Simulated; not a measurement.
1T (CdI2-type) PtTe2: PBE at its full settings (plane-wave cutoff 520 eV, 18×18×12 k mesh (along the axes of the cell as run), Fermi–Dirac smearing 0.05 eV, scalar-relativistic PAW data made under PBE) and at cheaper ones, in a cell of 3 atoms with Γ-centred meshes.

```tsv
level and setting	lattice constant a (Å)	c axis length (Å)	bulk modulus B0 (GPa)
PBE	4.089	5.381	33.0
PBE (300 eV cutoff)	4.092	5.372	32.9
PBE (Γ point alone)	6.389	2.173	32.6
PBE (4×4×4 k mesh)	4.104	5.395	40.4
PBE (6×6×6 k mesh)	4.085	5.405	33.7
```

Largest shifts from the full settings: lattice constant a +56 % (PBE (Γ point alone)), against a difference of +1.56 % of the full result from the reference 4.026 Å (measured, temperature not stated, no zero-point or thermal correction; as tabulated in Pelayo et al. (2023), arXiv:2312.15371); lattice parameter c -60 % (PBE (Γ point alone)), against a difference of +3.06 % of the full result from the reference 5.221 Å (measured, temperature not stated, no zero-point or thermal correction; as tabulated in Pelayo et al. (2023), arXiv:2312.15371); bulk modulus +22 % (PBE (4×4×4 k mesh)).

With the Γ point alone the cell relaxed into a different structure, with c collapsed and a stretched, which is no longer the layered 1T crystal. Its bulk modulus lies near the full result by coincidence and is no sign of convergence.

The full settings aren't shown to be converged themselves.

Caveats: for a layered or molecular solid the relaxed cell lies over 5 % above the published volume, where the minimum can be shallow (PBE, PBE (300 eV cutoff), PBE (4×4×4 k mesh), PBE (6×6×6 k mesh)); the cell comes from a level without a dispersion term, which matters for the spacing of layers, chains or molecules (PBE, PBE (300 eV cutoff), PBE (Γ point alone), PBE (4×4×4 k mesh), PBE (6×6×6 k mesh)). The program's density-functional and Hartree–Fock values are scalar-relativistic unless marked +SOC, with PAW data made under PBE.

Run with cheap settings on purpose, which may leave them unconverged: PBE (300 eV cutoff), PBE (4×4×4 k mesh), PBE (6×6×6 k mesh), PBE (Γ point alone).

The program is a quantum-chemistry and plane-wave code.
